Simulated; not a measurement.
Terminations of the (111) surface of fcc Cu, measured from the surface 'clean 1x1'. Atoms come from or go to: Al: fcc Al, Cr: bcc Cr, antiferromagnetic, Cu: fcc Cu, In: tetragonal indium, Ir: fcc Ir, Mg: hcp Mg, Re: hcp Re, Rh: fcc Rh, Ru: hcp Ru, Sb: rhombohedral Sb. ΔE is the energy of forming the row's surface from that one (negative: more stable at these reservoirs); the vacuum level's shift is aligned on the shared bottom. No zero-point or thermal terms. These are constructed structures in small cells; real faces may alloy, dewet or reconstruct in larger ones, and not all known structures of the face are among them. Slabs of about 11 Å, Fermi-Dirac smearing of 0.1 eV. Bottom of the slabs: a bare face, its two planes held. Relaxed from the named starts with such symmetry as they have, on meshes of like density; energies extrapolated to zero smearing; spin only where a row says so; no spin-orbit coupling, no U. Brackets mark spin-polarised runs, whose order is one that fits the cell. A dash marks a value that is undefined for that row (no clear gap, or no work function of a gapped slab) or was not read reliably on its mesh.

The numbers are results of PBE (plane waves to 420 eV, PAW), not measurements.

| surface | atoms added per 1x1 | ΔE per 1x1 (eV) | shift of the vacuum level (eV) | work function (eV) |
|---|---|---|---|---|
| one row in 3 of the top plane missing | -0.333 Cu | [?] | -0.42 | 4.36 |
| a layer of Ru in place of the second plane | -1 Cu, +1 Ru | 0.75 | 0.39 | 5.16 |
| (√3x√3)R30° layer of In, one a cell, on the site that continues the host's stacking | +0.333 In | -0.11 | -0.67 | 4.13 |
| a layer of Re in place of the third plane | -1 Cu, +1 Re | 0.82 | -0.06 | 4.68 |
| a layer of Ir in place of the third plane | -1 Cu, +1 Ir | [?] | 0.08 | 4.86 |
| a pseudomorphic layer of Cr in the host's stacking [spin start, ended without a net moment; antiferromagnetic order doesn't fit this cell of one Cr atom and was not tried, so the magnetic ground state may lie lower] | +1 Cr | 1.22 | 0.67 | 5.47 |
| (√3x√3)R30° surface alloy, Sb on one Cu site of the top plane | -0.333 Cu, +0.333 Sb | -0.32 | -0.48 | 4.32 |
| a pseudomorphic layer of Mg in the host's stacking | +1 Mg | 0.54 | -0.74 | 4.05 |
| a layer of Al in place of the third plane | +1 Al, -1 Cu | -0.02 | 0.05 | 4.87 |
| a pseudomorphic layer of Re in the host's stacking | +1 Re | 1.05 | 0.83 | 5.61 |
| a layer of Al in place of the second plane | +1 Al, -1 Cu | -0.05 | 0.14 | 4.93 |
| a layer of Rh in place of the second plane | -1 Cu, +1 Rh | [?] | 0.32 | 5.10 |

Task: Complete the blanks.

Result: 
- one row in 3 of the top plane missing, ΔE per 1x1 (eV): 0.18
- a layer of Ir in place of the third plane, ΔE per 1x1 (eV): 0.36
- a layer of Rh in place of the second plane, ΔE per 1x1 (eV): 0.25
